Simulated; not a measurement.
Cell and atoms of amorphous Ti$_{36}$O$_{72}$: The frame is taken from the quench, at a set temperature of 300 K (mean kinetic temperature of the stretch 328 K), run with the CHGNet potential and a short-range wall. O atoms were pushed apart under 1.9 Å during the dynamics, to hinder bonds among them. The volume is set by the preparation, not predicted. It is a model cell: composition and starting density were chosen by hand, and all elements were melted together. The stretch lasted under a few ps.

```xyz
108
Lattice="10.8489 0.0000 0.0000 0.0000 10.8489 0.0000 0.0000 0.0000 10.8489" Properties=species:S:1:pos:R:3 pbc="T T T"
Ti     0.7967     0.2573     0.0804
Ti     3.0860     7.2724     3.7316
Ti     2.4416     3.4883     7.0351
Ti     0.1435     6.3066     0.3489
Ti    10.4155     7.3193     3.7710
Ti     4.8931     6.2235     6.5746
Ti     8.0607     7.1350     0.1178
Ti     5.0661     6.6777     1.4954
Ti     2.0927     8.0415     9.1181
Ti     7.1538     1.5895     1.0743
Ti     0.2656     4.0894     4.9858
Ti     2.3889     9.5958     2.3957
Ti     2.3272     4.0011     2.0507
Ti     0.6918     3.3765     9.9353
Ti     8.2237    10.1756     9.5516
Ti    10.2272     2.1089     2.6673
Ti     9.6293     9.6594     1.2524
Ti    10.1054     9.2173     7.0113
Ti     1.5002     6.6895     6.4231
Ti    10.2782     1.6733     7.7656
Ti     8.0731     4.9431     5.1803
Ti     7.1964     0.3402     6.7198
Ti     3.9842     1.2401     1.6459
Ti     2.7597     1.6172     4.6051
Ti     7.4409     4.3610     1.7304
Ti     8.6498    10.4438     3.9914
Ti     2.1170     0.1995     8.0132
Ti     6.0017     3.7620     7.6407
Ti     4.6886     9.5283     7.9511
Ti     5.1977    10.1493     4.3438
Ti     6.3201     2.5490     4.3142
Ti     5.6737     1.1454     9.2433
Ti     6.9346     7.3559     3.8546
Ti     4.8911     3.9931    10.8204
Ti     8.8937     4.9870     8.6068
Ti     4.9090     6.9673     9.3528
O      1.2301     4.9571     6.8733
O      1.5263     8.2531     3.5487
O      0.8909     1.4188     9.0729
O      8.6224     6.5811     4.1105
O      3.3212     6.6017     5.4423
O      2.1387     3.4108     5.0347
O      5.0669     2.9578     9.1913
O      5.9081     2.0590     2.6127
O      6.1972     1.7493     7.4193
O      0.8953     9.4253     1.2123
O      0.6844     5.9366     4.6695
O      9.9810     3.2084     8.8235
O      4.1330     5.6895    10.7189
O      6.4837    10.2865     8.6427
O      8.0548    10.8263     1.9683
O      7.8220     9.1576     0.1182
O     10.4042     5.3718     9.6869
O      2.5880     1.5825     6.6632
O     10.6213     0.5373     1.8013
O      2.0432     0.1131     3.7991
O      3.6428     8.1326     1.8200
O      6.6872     3.3309     0.3195
O      6.6975     3.6557     5.8883
O      5.6028    10.2185     6.3333
O      6.3819     6.2148     5.4597
O     10.7274     6.4808     2.2458
O      8.9076     5.2928     6.8198
O      8.9296     8.9401     8.3226
O      9.9941    10.5323    10.3913
O      7.1737     7.1843     2.0569
O      2.4830     0.3932     1.0628
O      8.0100     6.5235     9.2429
O      7.2533     1.0483     4.8150
O      9.7863     0.9664     4.1267
O      0.6838     3.4163     3.1289
O      1.6852     9.8962     9.5414
O      7.6443     1.0780    10.2036
O      2.9438     5.5501     2.7186
O      5.1922     6.8300     3.3669
O      9.3771     3.9317     4.2717
O     10.8296     2.7336     6.3433
O      0.7496     7.9291     7.8534
O      1.6566     7.1390    10.6261
O      4.1256     8.5962     9.5390
O      2.9473     6.8820     8.0185
O      0.5769     2.1947     0.4450
O      0.3150    10.6978     7.3093
O      9.7001     9.0784     3.1024
O      5.3305     0.9137     0.2694
O      4.3155    10.5476     2.6625
O      8.5363     5.4497     0.8922
O      8.7118     9.9234     5.8993
O      3.1688     2.4348     2.8580
O      8.5973     2.5826     1.8973
O      4.0117     0.4897     8.8627
O      6.0554     7.3105    10.7339
O      5.6247     4.8928     1.5508
O     10.7791     7.9233     5.7378
O      7.2025     4.1025     3.5797
O      3.4392     3.1496     0.6886
O      1.1144     4.6479     0.6638
O      5.3703     7.8100     7.5281
O      3.0430     9.7022     7.1246
O      6.8483     9.2471     4.0245
O      8.7049     0.8328     7.7679
O      5.5996     5.5434     8.1330
O      3.9840     8.8585     4.4808
O      4.6388     1.5541     4.8701
O      9.7897     7.8393     0.3743
O      2.1906     3.5276     8.8414
O      7.5236     3.7865     8.5020
O      4.1622     4.2186     6.7277
```

These are PBE, scalar-relativistic without spin-orbit coupling (plane waves to 420 eV, PAW) values and carry that method's errors. Sampling: the zone centre alone; Fermi-Dirac width 0.02 eV; no spin polarisation.

Task: What static pressure (without the ions' kinetic part) does the frame have on this sampling and cutoff?

Result: 1.31 GPa

Task: Which atoms bear the largest forces, and how large is the r.m.s. force component?

Result: Ti10 (2.49 eV/Å along [0.11, -0.99, -0.03]), Ti28 (2.46 eV/Å along [-0.37, -0.93, -0.02]), Ti1 (2.14 eV/Å along [0.76, 0.64, -0.08]), Ti20 (2.12 eV/Å along [0.78, 0.55, -0.30]), O81 (2.11 eV/Å along [0.57, -0.72, -0.39]), Ti31 (2.07 eV/Å along [-0.77, -0.59, 0.26]), Ti8 (1.93 eV/Å along [0.01, 0.93, 0.38]), Ti2 (1.90 eV/Å along [0.48, -0.44, -0.76]). The r.m.s. component is 0.67 eV/Å.
